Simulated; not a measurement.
Here is the system:

```xyz
6
Lattice="3.7825 0.0000 0.0000 0.0000 3.7825 0.0000 1.8913 -1.8913 4.8075" Properties=species:S:1:pos:R:3 pbc="T T T"
Ti     0.0000     0.0000     0.0000
Ti     1.8913     0.0000     2.4038
O      1.8913     0.0000     4.3955
O      3.7825     0.0000     1.9918
O      1.8913     1.8913     2.8158
O      1.8913     0.0000     0.4120
```

Space group of this cell: I4_1/amd, anatase. The cell is taken as given; by r2SCAN its mean pressure is -1.2 GPa.

These are r2SCAN (plane waves, PAW) values and carry that method's errors.

The current runs along the normal of the first two printed vectors; no spin-orbit coupling. Scaled by the factor s: all lengths (ions clamped). The meshes follow the cell: 10×10×10 and 8×8 across at s = 0.98, 8×8×8 and 8×8 across at s = 1.00, 8×8×8 and 8×8 across at s = 1.02. The band gap is the one between the band edges found on the k-mesh.

| s | mean pressure (GPa) | band gap (eV) |
|---|---|---|
| 0.98 | 14.1 | 2.70 |
| 1.00 | -1.2 | 2.56 |
| 1.02 | -12.9 | ? |

Take the slope of the band gap against ln s from the two given rows, extrapolate to s = 1.02, and say what the run there gives.

Slope = (2.70 − 2.56) / ln 0.98 = -6.93 eV. The line gives 2.56 + (-6.93) × ln 1.02 = 2.42 eV. The run gives 2.39 eV, 0.03 eV under the line, 24 % of the predicted step. So small a departure needn't be true curvature: the k-mesh changes between the two rows that set the slope, and that may account for part of it.
